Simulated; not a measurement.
Amorphous Zr20O45Nb2, 67 atoms at 5.23 g/cm³, one PBE-relaxed geometry, zone centre. Methods: PBE, scalar-relativistic without spin-orbit coupling; r2SCAN, scalar-relativistic without spin-orbit coupling; HSE06, scalar-relativistic without spin-orbit coupling. Plane waves to 420 eV (r2SCAN 500 eV); exact exchange is cut at the cell's faces. At PBE the levels at the filled edge of the gap are localised (band-tail or defect states), and the nearest spread-out levels lie 3.2 eV apart at the zone centre. All rungs ran without spin polarisation.

Preparation: random packing, a CHGNet melt and quench, and a DFT relaxation. O atoms were pushed apart under 1.9 Å during the dynamics, to hinder bonds among them. The hot cell started wider than the set density and was brought back towards it in steps. It is the lowest in DFT energy of 2 quenches. It is a model cell: composition and starting density were chosen by hand, and all elements were melted together. No dispersion term was used. Its density started from a set value of 5.23 and ended at 5.23 g/cm³. The quench (nominally 300 K/ps over its main leg) was far faster than any real one, so the model tends to hold more defects than a real film. One small periodic cell is one sample of the glass; other quenches scatter about these values. The volume was held where the preparation left it, at a PBE pressure of -1.7 GPa (tension). Stress components on the final sampling reach 1.9 GPa. Cycles of charging lowered its energy after that relaxation.

The relaxation ran on the zone centre alone. At PBE the level gap is 2.93 eV on a 2×2×2 Γ-centred mesh, and the spacing at the zone centre alone 2.98 eV.

Question: What zone-centre spacing does r2SCAN give, roughly?

Answer: 3.34 eV (+0.36 eV against PBE).

Question: What zone-centre spacing does HSE06 give, roughly?

Answer: 4.41 eV (+1.43 eV against PBE).

The highest filled and the lowest empty state spread over these numbers of atoms (participation numbers): PBE: 10.3 and 6.1; r2SCAN: 9.5 and 5.3; HSE06: 10.1 and 5.4.
